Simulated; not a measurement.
Consider a (001) superlattice of 6 double layers of BeS and 6 of ZnO (both in the zinc blende type), in-plane lattice that of ZnO; the cell holds Be6S6Zn6O6; its two interfaces are unlike, and offsets are their mean (ZnO held in this type, which need not be the stable form).

Calculation: PBE (plane waves to 420 eV, PAW). Spin–orbit coupling is left out; PBE gaps are too small against experiment. Its k-point mesh 7×7×1, Fermi–Dirac width 0.01 eV.

Task: Predict its period and gap.

Result: 
| Quantity | Value |
|---|---|
| period | 29.03 Å |
| in-plane lattice vector | 3.266 Å |
| strain of bulk BeS held on this lattice, in plane and along the normal | -5.29 %, then +3.93 % |
| PBE gap of the superlattice over the mesh and listed points off it | under 0.05 eV |
| slope of the mean potential energy in BeS | -2.3 MV/cm × e |
| slope of the mean potential energy in ZnO | +0.9 MV/cm × e |
